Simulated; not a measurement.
# Worked sum: formation energy of MgB6 (Pm-3m) from the elements

Consider the formation energy of MgB6 (Pm-3m) from the elements. Reaction: 6 B (R-3m) + Mg (hcp) → MgB6 (Pm-3m). The sign is products less reactants. The value is per atom of the solid.

MgB6 (Pm-3m), 7 atoms in the cell; this is a structure built by hand that this text hasn't matched to a measured one. Conventional cell: a = 4.111 Å, b = 4.111 Å, c = 4.111 Å, α = 90.00°, β = 90.00°, γ = 90.00°.

Setting: static, neutral cells (PAW) whose structures rest at the PBE level. The program runs with its default PAW set. Other levels take these structures. The lattices are those relaxed with PBE, so at other levels the solids can be strained, which adds to the spread. A dispersion term (D3(BJ), or D4 for r2SCAN) was computed beside these levels and is taken off wherever the name lacks it.

Total energies of the cells in eV, at zero smearing width. They compare only within one column; the weights balance every element.

```
cell          atoms  weight          PBE   PBE+D3(BJ)
------------  -----  ------  -----------  -----------
MgB6 (Pm-3m)      7      +2  -2859.29202  -2860.67513
B (R-3m)         12      −1  -1870.97243  -1873.43449
Mg (hcp)          2      −1  -3847.60604  -3848.17274
```

PBE: 2 × (-2859.29202) − (-1870.97243) − (-3847.60604) = -0.006 eV; dividing by 14 atoms gives 0.00 eV/atom.

PBE+D3(BJ): 2 × (-2860.67513) − (-1873.43449) − (-3848.17274) = 0.257 eV; dividing by 14 atoms gives 0.02 eV/atom.

What follows from the PBE value: A formula unit of MgB6 has 7 atoms, so it forms with -0.0004 × 7 = -0.003 eV, or -0.3 kJ/mol at 96.485 kJ/mol per eV. This is too close to zero for its sign to mean anything at the cutoff (420 eV) and k-meshes used: at the PBE level, MgB6 in this structure and the elements are about equal in energy.
